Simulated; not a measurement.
Start of a relaxation of (Ga,In)(As,P) alloy cell Ga7InAs4P4 (zinc blende start), prepared with a machine-learned potential:

```yaml
crystal:
  lattice:
    - [0.00000, 5.67127, 5.67127]
    - [5.67227, -0.00351, 5.67479]
    - [5.67323, 5.67574, -0.00447]
  atoms:
    - { symbol: Ga, position: [0.99033, 0.98907, 0.01135] }
    - { symbol: In, position: [0.00496, 0.98681, 0.50328] }
    - { symbol: Ga, position: [0.99331, 0.51249, 0.00090] }
    - { symbol: Ga, position: [0.00758, 0.51013, 0.48733] }
    - { symbol: Ga, position: [0.50924, 0.98907, 0.01135] }
    - { symbol: Ga, position: [0.50665, 0.00328, 0.48342] }
    - { symbol: Ga, position: [0.49516, 0.49788, 0.01180] }
    - { symbol: Ga, position: [0.49496, 0.51013, 0.48733] }
    - { symbol: As, position: [0.13123, 0.13396, 0.10358] }
    - { symbol: As, position: [0.13012, 0.13248, 0.63304] }
    - { symbol: P, position: [0.12529, 0.62438, 0.12477] }
    - { symbol: P, position: [0.13161, 0.60361, 0.63317] }
    - { symbol: P, position: [0.62514, 0.12531, 0.12441] }
    - { symbol: As, position: [0.60436, 0.13248, 0.63304] }
    - { symbol: P, position: [0.62556, 0.62438, 0.12477] }
    - { symbol: As, position: [0.62450, 0.62454, 0.62645] }
```

Calculation: PBE (plane waves to 420 eV, PAW). Spin–orbit coupling is left out. Its k-point mesh 4×4×4, Fermi–Dirac width 0.01 eV.

Held fixed: nothing of the cell; free forces relaxed under 0.03 eV/Å.

Question: What does it relax into, and how much energy is released?

Answer: The energy falls by 0.169 eV, and the end has space group Cm, which the start had and the run cannot lower.

```yaml
crystal:
  lattice:
    - [0.00000, 5.68069, 5.68069]
    - [5.68422, -0.00487, 5.68555]
    - [5.67937, 5.68071, -0.00002]
  atoms:
    - { symbol: Ga, position: [0.99532, 0.99477, 0.00538] }
    - { symbol: In, position: [0.00249, 0.99265, 0.50236] }
    - { symbol: Ga, position: [0.99769, 0.50633, 0.99828] }
    - { symbol: Ga, position: [0.00464, 0.50482, 0.49504] }
    - { symbol: Ga, position: [0.50453, 0.99477, 0.00538] }
    - { symbol: Ga, position: [0.50288, 0.00196, 0.49228] }
    - { symbol: Ga, position: [0.49748, 0.49869, 0.00636] }
    - { symbol: Ga, position: [0.49550, 0.50482, 0.49504] }
    - { symbol: As, position: [0.12985, 0.13028, 0.11002] }
    - { symbol: As, position: [0.12972, 0.13030, 0.63008] }
    - { symbol: P, position: [0.12481, 0.62519, 0.12508] }
    - { symbol: P, position: [0.13014, 0.60942, 0.63029] }
    - { symbol: P, position: [0.62498, 0.12535, 0.12470] }
    - { symbol: As, position: [0.60990, 0.13030, 0.63008] }
    - { symbol: P, position: [0.62492, 0.62519, 0.12508] }
    - { symbol: As, position: [0.62515, 0.62515, 0.62455] }
```
